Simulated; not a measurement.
Model: cubic ZrO2(111), 2x2 cell, 3 O-Zr-O trilayers, lowest trilayer fixed; cell 7.2 x 7.2 Å at 60°; three cation sites carry F and three O sites H, as after HF; about 9 Å thick over its heavy atoms, 12 atoms held. All values below come from PBE-D3(BJ) (plane waves to 420 eV, PAW). Sampling: 2x2x1 k points. The slab states were run without spin polarisation. No Hubbard U. Slab thickness, cell and mesh are as stated and are not converged limits. Energies are static: no zero-point or thermal part. Relaxed states are local minima reached from one prepared geometry each.

One TiCl4 a cell is brought to cubic ZrO2(111) with three F and three H. Relaxed result near the molecule:

| atom | x (Å) | y (Å) | z (Å) |
|---|---|---|---|
| O(2) | 3.470 | 4.412 | 8.789 |
| F(37) | 9.128 | 2.704 | 9.850 |
| F(38) | 5.346 | 3.172 | 10.212 |
| H(39) | 5.418 | 0.712 | 9.836 |
| H(40) | 3.384 | 4.424 | 9.776 |
| H(41) | 7.426 | 4.257 | 9.771 |
| Ti(a0) | 5.282 | 3.560 | 12.385 |
| Cl(a1) | 3.742 | 5.097 | 11.759 |
| Cl(a2) | 4.795 | 1.412 | 12.454 |
| Cl(a3) | 5.155 | 3.994 | 14.523 |
| Cl(a4) | 7.423 | 4.047 | 12.092 |

Task: What is the energy change on arrival against the free TiCl4 and the slab before, and how much of it is dispersion?

Result: -0.79 eV (negative: bound); the D3 term gives -0.75 eV of it. Bonds to the surface: F(38)-Ti(a0) 2.21 Å. The molecule arrives intact: Ti keeps its four Cl and gains a contact to a surface F.

The cubic phase is not the stable one at low temperature (that is monoclinic); the slab is cut from it, its cell and bottom layer are held, and the free layers may rumple.
